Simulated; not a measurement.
The band gap in a series of structures.

Cell A: SiGe (R-3m), 4 atoms in the cell; this is a structure built by hand that this text hasn't matched to a measured one, k-point mesh 10×10×10 on the run's own vectors.
```yaml
crystal:
  lattice:
    - [-1.98100, 3.43120, 0.00000]
    - [-3.96201, 0.00000, 0.00000]
    - [-1.98100, 1.14373, 6.46394]
  atoms:
    - { symbol: Si, position: [0.06088, 0.06088, 0.81736] }
    - { symbol: Si, position: [0.93912, 0.93912, 0.18264] }
    - { symbol: Ge, position: [0.56424, 0.56424, 0.30728] }
    - { symbol: Ge, position: [0.43576, 0.43576, 0.69272] }
```

Cell B: SiGe (R-3m), 4 atoms in the cell; this is a structure built by hand that this text hasn't matched to a measured one, k-point mesh 10×10×10 on the run's own vectors.
```yaml
crystal:
  lattice:
    - [-1.98055, 3.43041, 0.00000]
    - [-3.96110, 0.00000, 0.00000]
    - [-1.98055, 1.14347, 6.47446]
  atoms:
    - { symbol: Si, position: [0.31411, 0.31411, 0.05767] }
    - { symbol: Ge, position: [0.18922, 0.18922, 0.43234] }
    - { symbol: Ge, position: [0.81078, 0.81078, 0.56766] }
    - { symbol: Si, position: [0.68589, 0.68589, 0.94233] }
```

Computed with an electronic-structure code (plane waves, PAW), its PAW set soft_1, cutoff 500 eV. The structures are at rest with PBE; other levels are single points on them. Neutral cells; Fermi-Dirac smearing of at most 0.05 eV in the solids, energies taken to zero width. The lattices are those relaxed with PBE, so at other levels the solids can be strained. Spin-orbit coupling is left out. A dispersion term ran beside these levels; it doesn't touch the electrons. Gaps are highest filled to lowest empty Kohn-Sham level on the run's k-point mesh, states of defects and surfaces included; edges off the mesh make the true gap smaller, and under 0.08 eV counts as none; a gap is called direct where the least direct separation is within 0.02 eV of it.

What does r2SCAN give for the band gap of each cell (eV)?


```
cell           r2SCAN
----  ---------------
A     0.60 (indirect)
B     0.66 (indirect)
```

With r2SCAN on this mesh the gap of B is slightly larger than that of A.

The program is a first-principles code.
